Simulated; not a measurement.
Step 5 of a relaxation of a melt-quenched model of amorphous Si₃₀N₄₀Co. It is a model cell: composition and starting density were chosen by hand, and all elements were melted together.

```
CoN40Si30
1.0
    9.11886    -0.01139    -0.00777
   -0.01139     9.42761     0.32443
   -0.00777     0.32443     9.53183
Si N Co
30 40 1
Direct
  0.77005   0.09025   0.79849
  0.18169   0.53638   0.38722
  0.95986   0.60774   0.88583
  0.77458   0.40099   0.73773
  0.70071   0.65381   0.95240
  0.00002   0.27269   0.95058
  0.90331   0.88495   0.03213
  0.45894   0.26896   0.01083
  0.57865   0.83645   0.08717
  0.28433   0.10963   0.87820
  0.03119   0.74343   0.58417
  0.23160   0.78217   0.13289
  0.41445   0.53634   0.17477
  0.49877   0.20363   0.67988
  0.02743   0.07624   0.72829
  0.08355   0.05161   0.22237
  0.38952   0.05184   0.18917
  0.36047   0.67399   0.60305
  0.50903   0.88609   0.76753
  0.85712   0.99041   0.48494
  0.94599   0.31711   0.26967
  0.22510   0.77269   0.81987
  0.68236   0.79000   0.51001
  0.24845   0.52537   0.92490
  0.66860   0.54486   0.27969
  0.42870   0.37848   0.45819
  0.69086   0.06702   0.26510
  0.18037   0.97007   0.47263
  0.78739   0.26355   0.52728
  0.87767   0.53965   0.43816
  0.27170   0.63297   0.24769
  0.68324   0.95800   0.41661
  0.08028   0.90455   0.11766
  0.41808   0.20759   0.51984
  0.25550   0.04685   0.31609
  0.59592   0.04891   0.74647
  0.00772   0.98272   0.38150
  0.10356   0.37705   0.34624
  0.59460   0.63612   0.12586
  0.20681   0.69322   0.98785
  0.06521   0.45215   0.92256
  0.84046   0.47188   0.27353
  0.88155   0.41299   0.57909
  0.71167   0.63881   0.42259
  0.54425   0.15069   0.19234
  0.63710   0.32624   0.63172
  0.05096   0.71890   0.76300
  0.80843   0.20038   0.35929
  0.33088   0.52357   0.51045
  0.32656   0.93115   0.82157
  0.85979   0.11382   0.62558
  0.15750   0.07094   0.60767
  0.73847   0.93753   0.12717
  0.40618   0.24568   0.82484
  0.77897   0.55130   0.82917
  0.40799   0.87541   0.14760
  0.90163   0.97650   0.86390
  0.99311   0.20591   0.13343
  0.82530   0.26037   0.85799
  0.10858   0.17017   0.85171
  0.21923   0.80132   0.55184
  0.85756   0.82371   0.57744
  0.87324   0.70541   0.00986
  0.31008   0.14358   0.05050
  0.51434   0.44038   0.30384
  0.36831   0.43751   0.03893
  0.52339   0.77905   0.61720
  0.32866   0.62307   0.77641
  0.03503   0.63203   0.44999
  0.59244   0.79747   0.91002
  0.21548   0.23735   0.43999
```

Level of theory: PBE, scalar-relativistic without spin-orbit coupling (plane waves to 420 eV, PAW). Sampling: the zone centre alone; Fermi-Dirac width 0.01 eV; collinear spin, started from moments on atoms; no Hubbard U, moments started parallel, and no other order was tried (at the end a net moment of 1.0 μB, with unpaired spins of both signs, a broken-symmetry state; no other order was tried).

### Question
Predict the force on each atom.

### Answer

```csv
atom,Fx,Fy,Fz
Si1,0.00,0.06,-0.09
Si2,0.07,0.27,0.12
Si3,0.06,0.03,0.03
Si4,0.01,-0.02,-0.12
Si5,0.07,0.05,0.00
Si6,0.01,0.01,-0.11
Si7,0.03,0.03,-0.05
Si8,-0.66,-0.06,-0.23
Si9,0.03,-0.02,-0.03
Si10,-0.06,-0.11,-0.06
Si11,-0.04,0.06,0.09
Si12,0.02,-0.06,0.04
Si13,0.03,0.00,0.17
Si14,0.13,0.02,-0.05
Si15,-0.08,-0.09,0.02
Si16,-0.09,-0.16,-0.13
Si17,0.01,0.03,0.05
Si18,0.05,-0.09,-0.10
Si19,-0.07,-0.02,-0.02
Si20,0.02,-0.03,-0.02
Si21,-0.12,-0.03,-0.09
Si22,0.00,-0.07,0.08
Si23,-0.16,0.05,-0.03
Si24,0.00,0.24,-0.16
Si25,0.02,-0.06,0.02
Si26,-0.52,-0.31,-0.41
Si27,0.14,-0.06,-0.18
Si28,0.03,-0.16,0.07
Si29,-0.08,0.21,0.19
Si30,-0.18,0.11,0.21
N31,0.04,-0.13,-0.06
N32,0.03,-0.13,0.12
N33,-0.05,0.14,-0.02
N34,0.08,0.24,0.05
N35,-0.01,0.17,-0.05
N36,0.00,0.04,0.02
N37,0.01,0.07,0.04
N38,-0.27,0.14,-0.19
N39,0.11,0.04,-0.05
N40,-0.03,-0.03,-0.07
N41,-0.09,-0.07,0.05
N42,0.01,-0.05,-0.15
N43,0.07,-0.02,-0.05
N44,0.08,-0.07,0.01
N45,-0.04,0.04,0.01
N46,0.20,-0.23,0.21
N47,-0.06,-0.09,-0.10
N48,0.06,-0.06,-0.04
N49,-0.01,0.10,-0.03
N50,0.09,0.09,0.03
N51,0.01,-0.04,0.03
N52,0.07,0.07,-0.10
N53,0.07,0.16,0.15
N54,0.02,0.06,0.16
N55,-0.17,-0.02,0.03
N56,-0.11,-0.01,0.01
N57,-0.02,0.01,0.01
N58,0.00,0.08,0.09
N59,0.00,0.00,0.07
N60,0.06,0.07,0.16
N61,0.06,0.05,-0.03
N62,0.07,-0.01,-0.03
N63,0.01,-0.05,0.05
N64,0.35,0.05,0.00
N65,0.12,0.16,0.04
N66,0.26,-0.18,-0.05
N67,-0.02,0.04,0.03
N68,-0.07,-0.06,0.12
N69,0.00,-0.07,-0.11
N70,-0.06,-0.03,-0.04
Co71,0.50,-0.28,0.42
```
(forces in eV/Å)
